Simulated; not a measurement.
# KBr: response to strain

The parent structure is KBr in the rock salt structure (space group Fm-3m, No. 225).

```yaml
crystal:
  lattice:
    - [0.00000, 3.35261, 3.35261]
    - [3.35261, 0.00000, 3.35261]
    - [3.35261, 3.35261, 0.00000]
  atoms:
    - { symbol: Br, position: [0.00000, 0.00000, 0.00000] }
    - { symbol: K, position: [0.50000, 0.50000, 0.50000] }
```

Cartesian axes are those of the cell as printed.

Strains are applied to the cell and any free atomic positions relax; under biaxial strain the out-of-plane vector relaxes too.

Method: PBE, PAW, cutoff 420 eV, spin-orbit coupling left out.

Candidates:
(a) strain tensor (xx, yy, zz, yz, xz, xy) = (−1.60, +1.07, +0.78, +0.24, −0.35, −0.27) %
(b) biaxial strain −1.34 %, plane normal [110], relaxed out of plane
(c) biaxial strain +1.40 %, plane normal [001], relaxed out of plane
(d) isotropic strain −3.17 %

Before the change:

```
Quantity    Value
--------  -------
Band gap  4.31 eV
```

### Question
Order them by band gap, lowest first.

### Answer
(c) biaxial strain +1.40 %, plane normal [001], relaxed out of plane (4.25 eV), (a) strain tensor (xx, yy, zz, yz, xz, xy) = (−1.60, +1.07, +0.78, +0.24, −0.35, −0.27) % (4.29 eV), (b) biaxial strain −1.34 %, plane normal [110], relaxed out of plane (4.33 eV), (d) isotropic strain −3.17 % (4.57 eV)

Whether these cells are dynamically stable was not tested.
